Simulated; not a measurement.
Computed paths: Sr vacancy in orthorhombic SrSnO3, charge state -2

Consider Sr vacancy in orthorhombic SrSnO3, charge state -2. Computed with PBE, PAW (plane waves to 420 eV).

80-site cell at the relaxed PBE lattice, one k-point at (0.250, 0.250, 0.250), smearing 0.01 eV, spin-restricted, no finite-size correction. No zero-point or tunnelling terms. The charge state is imposed; whether it is stable for some Fermi level was not computed. Forms of the defect that were not tried may lie lower.

Barriers: single points on a 2×2×2 k-point mesh shifted by half a step at the bands' geometries.

| Route | Start site over the lowest site run (eV) | Hop (Å) | Forward barrier (eV) | Backward barrier (eV) | Neighbours at the start | Neighbours at the saddle | Saddle order | Forward, on the band's own sampling (eV) |
|---|---|---|---|---|---|---|---|---|
| one Sr atom jumps into the vacancy from a nearby Sr site | 0.00 | 4.07 | 3.11 | 3.11 | O at 2.51, 2 O at 2.56, O at 2.60, 2 O at 2.78, 2 O at 2.85 Å | O at 2.29, O at 2.31, 2 O at 2.40 Å | not checked, on a symmetry element | 3.11 |
| one Sr atom jumps into the vacancy from a nearby Sr site | 0.00 | 3.96 | 3.15 | 3.15 | 2 O at 2.50, O at 2.52, O at 2.62, 2 O at 2.80, 2 O at 2.93, 2 O at 3.24 Å | 2 O at 2.31, O at 2.39, O at 2.40 Å | not checked, on a symmetry element | 3.15 |

Paths come from climbing-image nudged elastic band runs.  A band can be held on a symmetry element, so unchecked saddle points there may be too high.
